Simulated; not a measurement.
Take SnSe2 in the 2H-MoS2 type structure (space group P6_3/mmc, No. 194; a = 3.833 Å, c = 11.507 Å; a hypothetical phase, not in the database extracts checked; its layers, stacked along the Cartesian z axis, have drawn together in the relaxation, with Se–Se contacts of 3.18 Å between them, too short for a van der Waals gap) as the base.

Structures relaxed with Kohn–Sham DFT with the PBE-D3(BJ) functional, run with PAW and 420 eV plane waves, no spin-orbit coupling.

Base:

Simulated powder pattern, Cu Kα1, λ = 1.54056 Å (kinematic, ideal powder, no thermal factors, no anomalous dispersion; the 8 strongest lines at most, above 2 %, up to 2θ = 90°):

```json
[
 {"2θ (°)": "15.39", "I/Imax (%)": "11", "hkl": "(002)"},
 {"2θ (°)": "26.83", "I/Imax (%)": "38", "hkl": "(100)"},
 {"2θ (°)": "35.74", "I/Imax (%)": "100", "hkl": "(103)"},
 {"2θ (°)": "47.36", "I/Imax (%)": "8.5", "hkl": "(006)"},
 {"2θ (°)": "47.39", "I/Imax (%)": "31", "hkl": "(110)"},
 {"2θ (°)": "60.75", "I/Imax (%)": "21", "hkl": "(203)"},
 {"2θ (°)": "69.25", "I/Imax (%)": "16", "hkl": "(116)"},
 {"2θ (°)": "80.46", "I/Imax (%)": "19", "hkl": "(213)"}
]
```

The change: Pb replaces 25.0 % of the Sn, ordered in a cell of 12 atoms (starting symmetry Pmm2) and fully relaxed. The relaxation does not stay near the start: the lower symmetry lets the structure rearrange away from the 2H-MoS2 type.

Starting cell:

```xyz
12
Lattice="-3.8568 0.0000 0.0000 0.0000 -6.6802 0.0000 0.0000 0.0000 11.5766" Properties=species:S:1:pos:R:3 pbc="T T T"
Sn     0.0000    -4.4534     2.8942
Pb    -1.9284    -1.1134     2.8942
Sn    -1.9284    -5.5668     8.6825
Sn     0.0000    -2.2267     8.6825
Se     0.0000    -4.4534     6.9339
Se    -1.9284    -1.1134     6.9339
Se    -1.9284    -5.5668     1.1455
Se     0.0000    -2.2267     1.1455
Se    -1.9284    -5.5668     4.6428
Se     0.0000    -2.2267     4.6428
Se     0.0000    -4.4534    10.4311
Se    -1.9284    -1.1134    10.4311
```

Task: Predict the new powder pattern.

Result: 
Simulated powder pattern, Cu Kα1, λ = 1.54056 Å (kinematic, ideal powder, no thermal factors, no anomalous dispersion; the 8 strongest lines at most, above 2 %, up to 2θ = 90°):

```json
[
 {"2θ (°)": "15.72", "I/Imax (%)": "23", "hkl": "(020)"},
 {"2θ (°)": "24.66", "I/Imax (%)": "49", "hkl": "(101)"},
 {"2θ (°)": "25.91", "I/Imax (%)": "34", "hkl": "(111)"},
 {"2θ (°)": "30.65", "I/Imax (%)": "36", "hkl": "(022)"},
 {"2θ (°)": "34.44", "I/Imax (%)": "100", "hkl": "(131)"},
 {"2θ (°)": "35.55", "I/Imax (%)": "23", "hkl": "(032)"},
 {"2θ (°)": "42.47", "I/Imax (%)": "25", "hkl": "(200)"},
 {"2θ (°)": "45.98", "I/Imax (%)": "45", "hkl": "(113)"}
]
```

The indices refer to each structure's own conventional cell; one index is shown for lines that coincide. The space group is now Pmm2 (No. 25), with a = 4.253 Å, b = 11.268 Å (the stacking axis of the starting cell) and c = 6.811 Å, against 3.857, 11.577 and 6.680 Å at the start. Much of the change in the pattern comes from this rearrangement, not from the scattering of Pb in place of Sn alone.

Each cell is one ordered arrangement of few atoms, which overstates ordering effects compared with a random alloy. No phonon test of stability was made. The final runs are not spin-polarised.
